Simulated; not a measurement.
```
CELL_PARAMETERS angstrom
     -5.81246     5.81394     5.81253
      5.81490    -5.81416     5.81519
      5.81249     5.81419    -5.81275
ATOMIC_POSITIONS crystal
  Al 0.00199 0.25136 0.74524
  Al 0.00269 0.50003 0.50535
  In 0.00188 0.75237 0.25459
  Al 0.25048 0.00109 0.75075
  In 0.00310 0.00038 0.99762
  Ga 0.25495 0.25659 0.50677
  Al 0.25811 0.50420 0.25516
  Ga 0.49398 0.74405 0.74703
  Al 0.25270 0.74682 0.99725
  Ga 0.50265 0.00094 0.49846
  Al 0.50230 0.25274 0.25443
  Al 0.74692 0.49617 0.74138
  Al 0.49270 0.49955 0.99807
  Al 0.74632 0.74849 0.49797
  Ga 0.74438 0.99866 0.25322
  In 0.74515 0.24783 0.99724
  As 0.24670 0.49831 0.99939
  As 0.24919 0.75057 0.75018
  As 0.26588 0.01557 0.51469
  As 0.48526 0.25205 0.00233
  As 0.26419 0.26320 0.26480
  As 0.50299 0.50147 0.75376
  As 0.50239 0.75295 0.50333
  As 0.73680 0.98488 0.99972
  As 0.49500 0.99956 0.24744
  As 0.75241 0.25040 0.73685
  As 0.75189 0.50151 0.49760
  As 0.00015 0.73403 0.98580
  As 0.73415 0.74662 0.24821
  As 0.99807 0.99969 0.73259
  As 0.00050 0.24981 0.49846
  As 0.01413 0.49811 0.26432
```

The mixing enthalpy is taken against the end members in the zinc blende type, relaxed in the same cell and mesh.

These are PBE (plane waves to 420 eV, PAW) values and carry that method's errors. Scalar-relativistic, without spin–orbit coupling; PBE gaps are too small against experiment. Its k-point mesh 3×3×3, Fermi–Dirac width 0.01 eV.

**Question.** Give the composition and order of this alloy cell, and its volume, bond lengths, mixing enthalpy and gap.

**Answer.** A 32-atom cell of (Al,Ga,In)As started in the zinc blende structure, site fractions Al 0.562, Ga 0.250, In 0.188, short-range order -0.01 among the nearest mixed sites of the first mixed sublattice (0 is random, a negative value favours unlike neighbours), space group P1 at the end.
* **volume per atom**: 24.56 Å³
* **Al–As bonds (within 1.22 times the sum of covalent radii)**: 2.488 Å on average, from 2.462 to 2.519 (36)
* **As–Ga bonds (within 1.22 times the sum of covalent radii)**: 2.496 Å on average, from 2.474 to 2.528 (16)
* **As–In bonds (within 1.22 times the sum of covalent radii)**: 2.645 Å on average, from 2.630 to 2.656 (12)
* **mixing enthalpy per site of the mixed sublattice**: 20 meV
* **departure of the mean lattice parameter from Vegard's line**: under 0.15 %, inside the noise of the relaxations
* **PBE gap over the mesh and listed points off it**: 0.84 eV
